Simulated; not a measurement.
Functionals compared on NH3 on the 1x1 (100) surface of fcc Cu, one in a 2x2 cell, started at the site 'top Cu', in the program (plane waves, PAW). The structure was relaxed with PBE; the other rows are single points on it, each with its references at the same level. Cutoff 420 eV (500 eV for r2SCAN).

Model: 20-atom slab, 5.3 Å thick at the start under the adsorbate (thin: gaps and levels are the slab's own), 6x6x1 mesh, Fermi-Dirac 0.1 eV, dipole correction, 8 atoms held, the rest relaxed; held to the start's symmetry, so lower structures may exist; no spin, no spin-orbit, no U, no dispersion correction. At the end it is bonded to Cu. In PBE it is, or lies within 0.03 eV of, the lowest of the starts that converged. These notes are the PBE run's. Adsorption energies are against NH3(g). A negative adsorption energy means that the adsorbate is more stable on the surface than in its reference.

```tsv
functional	adsorption energy (eV)	work function of the top face (eV)	change of the work function (eV)	rough cost of the single point
PBE	-0.38	2.36	-2.18	–
RPBE	-0.15	2.28	-2.09	very roughly 2.7 core-minutes
r2SCAN	-0.52	2.22	-2.32	very roughly 5 core-minutes
```

The program is a code for electronic structure.
